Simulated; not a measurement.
## InAs, response to strain

The reference is InAs in the zinc blende structure (space group F-43m, No. 216).

```yaml
crystal:
  lattice:
    - [0.00000, 3.09317, 3.09317]
    - [3.09317, 0.00000, 3.09317]
    - [3.09317, 3.09317, 0.00000]
  atoms:
    - { symbol: In, position: [0.00000, 0.00000, 0.00000] }
    - { symbol: As, position: [0.25000, 0.25000, 0.25000] }
```

Cartesian axes are those of the cell as printed.

Strains are applied to the cell and any free atomic positions relax.

Computed with PBE, no spin-orbit coupling.

Notes on the quantities. energy relative to the base: free energy F.

```csv
change,shortest interatomic distance,energy relative to the base
base,2.679 Å,0 meV/atom
tensor shear ε_xy = +0.86 %,2.673 Å,+0.9 meV/atom
tensor shear ε_xy = +1.43 %,2.670 Å,+2.5 meV/atom
tensor shear ε_xy = +0.57 %,2.675 Å,+0.4 meV/atom
tensor shear ε_xy = +2.00 %,2.666 Å,+4.9 meV/atom
tensor shear ε_xy = +0.29 %,2.677 Å,+0.1 meV/atom
tensor shear ε_xy = +1.71 %,2.668 Å,+3.6 meV/atom
tensor shear ε_xy = +1.14 %,2.671 Å,+1.6 meV/atom
```

Whether these cells are dynamically stable was not tested. All final runs are without spin polarisation.
